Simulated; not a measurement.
Pulling apart hcp Zn on a (0001) plane

A periodic column of 6 atoms of hcp Zn on a (0001) plane, 15.2 Å high with a cross-section of 6.03 Å², is opened rigidly by δ between two planes (Zn and Zn) that lie 2.54 Å apart in the crystal; no atom relaxes. E is the energy per area over the closed crystal. It reaches 0.62 J/m² at δ = 3.5 Å and 0.632 J/m² at 7 Å, which is taken as W, the work of separation into unrelaxed faces. Rose's binding relation, made for metals, has E = W·[1 - (1 + t)·exp(-t)] with t = δ/λ, so each row gives a t, and t should be a line through zero in δ. At large t a small error in W moves t much: 1 % in W is about 0.05 at t = 3. Method: PBE (plane waves to 420 eV, PAW). All rows share a 18×18×3 k mesh and Fermi-Dirac smearing of 0.1 eV (energies taken to zero smearing), without spin polarisation or spin-orbit coupling.

| δ (Å) | t | E (J/m²) |
|---|---|---|
| 0.30 | 0.59 | 0.075 |
| 0.45 | 0.87 | 0.137 |
| 0.60 | 1.14 | 0.200 |
| 0.80 | 1.51 | 0.281 |
| 1.00 | 1.88 | 0.355 |
| 1.70 | ? | ? |

Fit t of the 5 rows that show it with a straight line. With u = δ - 0.63, the rows have u = -0.33000, -0.18000, -0.03000, 0.17000, 0.37000. Means: u 0, t 1.198. About the means, the sum of products is 0.56680 and the sum of squares of u is 0.30800; the slope is their ratio. Least squares gives t = 1.198 + 1.840·u. Residuals (row less fit): -0.001, 0.003, -0.003, -0.001, 0.001; standard error 0.003 (degrees of freedom: 3). The slope gives λ = 0.54 Å, and the line's value at δ = 0 is 0.04, where the relation has zero. The relation's largest opening stress is W/(e·λ) = 0.632/(2.718 × 0.54) × 10 = 4 GPa; the steepest step between computed openings has 4 GPa.

Question: What does the fit predict for t at δ = 1.70, and how far is the calculated value from it?

Answer: u = 1.07000, so t = 1.198 + 1.840 × 1.07000 = 3.167. The calculation gives 3.28, 0.113 above the prediction (4.2 % of the range of t in the table). The row lies outside the fitted rows, so this is an extrapolation.

 Openings of 0.15, 1.3, 2.2 and 2.8 Å were run too and aren't shown. Only series are tabulated where E rises all the way to W of 0.6 J/m² or more and the shown t lie near a line through zero, so the table doesn't show how often the relation holds.

In energy, the predicted t means E = 0.632 × [1 - (1 + 3.17)·exp(-3.17)] = 0.52 J/m², against 0.53 J/m² from the run.

Each row is one calculation, so residuals can be the form's limits or numerical noise.
